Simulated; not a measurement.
Unnamed-code run on Cu3Sb (Pm-3m, 4 atoms in the cell): self-consistent single point.

Level of theory: PBEsol with spin-orbit coupling, PAW files made with PBE (plane waves; the unnamed code).

```xyz
4
Lattice="3.9390 0.0000 0.0000 0.0000 3.9390 0.0000 0.0000 0.0000 3.9390" Properties=species:S:1:pos:R:3 pbc="T T T"
Cu     1.9695     1.9695     0.0000
Cu     0.0000     1.9695     1.9695
Cu     1.9695     0.0000     1.9695
Sb     0.0000     0.0000     0.0000
```

Reference input (self-consistent single point, DFT, PBEsol, plane waves, PAW files made with PBE): kpoints.mp_grid.grid = 8 8 8; hamiltonian.xc = pbesol; hamiltonian.pseudopotentials = {kind: paw} (the program's default PAW files); scf.occupations.method = gaussian; scf.occupations.width = 0.0037 Ry. This run's input differs from it in these lines:

Unnamed-code input:
```diff
@@ -15,3 +15,6 @@
   xc: pbesol
-  pseudopotentials: { paw: { folder: ./paw }, kind: paw }
+  pseudopotentials: { paw: { folder: ./paw }, kind: paw_fr }
+magnetization:
+  noncollinear: true
+  spin_orbit: true
 scf:
```

The program printed (abridged):

```
SCF iter   1: F=—  HF=-26179.691486 eV  |F-HF|=—  |Δ(HF+E_count)|=         —  Δρ=1.88e-1  dr2=1.38e1  dr2_m=0.00e0 (ungated)  ethr=3.10e-3  |M|=0.00e0 ∫|m|=0.00e0 μB  |m|>n=0.0e0 m-floor=0.0e0 τ_xc=0.0e0  β_m=0.30  ⟨swp⟩=6.7  Hψ=7226  notcnv=0  defer=78
all-band conjugate gradients solve this SCF's bands
preconditioner: auto → Resta (q_TF=auto, 2.804 Å⁻¹)
   [... lines left out ...]
SCF iter   8: F=—  HF=-26177.491695 eV  |F-HF|=—  |Δ(HF+E_count)|=   2.54e-6  Δρ=3.27e-5  dr2=7.99e-7  dr2_m=0.00e0 (ungated)  ethr=1.72e-8  |M|=0.00e0 ∫|m|=0.00e0 μB  |m|>n=0.0e0 m-floor=0.0e0 τ_xc=0.0e0  β_m=0.92  ⟨swp⟩=2.0  Hψ=2203  notcnv=0  defer=344
SCF iter   9: F=-26177.491695 eV  HF=-26177.491695 eV  |F-HF|=2.37e-8  |Δ(HF+E_count)|=   5.14e-8  Δρ=5.83e-6  dr2=3.05e-8  dr2_m=0.00e0 (ungated)  ethr=1.39e-10  |M|=0.00e0 ∫|m|=0.00e0 μB  |m|>n=0.0e0 m-floor=0.0e0 τ_xc=0.0e0  ⟨swp⟩=10.1  Hψ=7075  notcnv=0
SCF 1 converged in 9 iterations: F = -26177.491695 eV  dr2 = 3.05e-8
Magnetization: |M| = 0.0000 μB,  M = (+0.0000, +0.0000, +0.0000) μB
Absolute magnetization: 0.0000 μB (∫|m|)
  site 0: m = (+0.0000, +0.0000, +0.0000) μB, |m| = 0.0000 μB  (R = 1.15 Å)
  site 1: m = (+0.0000, +0.0000, +0.0000) μB, |m| = 0.0000 μB  (R = 1.15 Å)
  site 2: m = (+0.0000, +0.0000, +0.0000) μB, |m| = 0.0000 μB  (R = 1.15 Å)
  site 3: m = (+0.0000, +0.0000, +0.0000) μB, |m| = 0.0000 μB  (R = 1.15 Å)
Free energy (F): -26177.491695 eV
Internal energy: -26177.491164 eV  (E = F + TS)
E sigma→0 (E₀):  -26177.491429 eV
Entropy (-TS):   -0.000531 eV (-0.133 meV/atom)
Fermi energy:    14.816866 eV
--- Forces (eV/Å), atoms counted from 1 ---
  atom   1  Cu     0.00000000    -0.00000000     0.00000000
   [... zero for the other atoms too ...]
--- Stress (GPa, compression-positive) ---
       -8.314191       0.000000       0.000000
        0.000000      -8.314191       0.000000
        0.000000       0.000000      -8.314191
  P = ⅓ Tr σ = -8.3142 GPa (-83.142 kbar)
  The stress holds the Pulay correction. Without it, at fixed plane waves, as pw.x and ABINIT print it: P = -8.4331 GPa
```

The run converged in 9 iterations. Against the reference run the pressure stays at -8.31 GPa.

The starting cell comes from a database of computed structures (which also holds hypothetical and non-ambient phases and stackings), without a prior relaxation at this level. Its lattice was rescaled by a random factor within 2.5 % of one. With a pressure of about -8 GPa the cell is away from its equilibrium volume at this level. The unnamed code's pressure includes its estimate of the finite-basis (Pulay) stress. The filled and empty bands overlap by about 2.5 eV on this k-mesh, so the cell is a metal at this level.

Cost on one core of a shared machine: roughly 30 s.
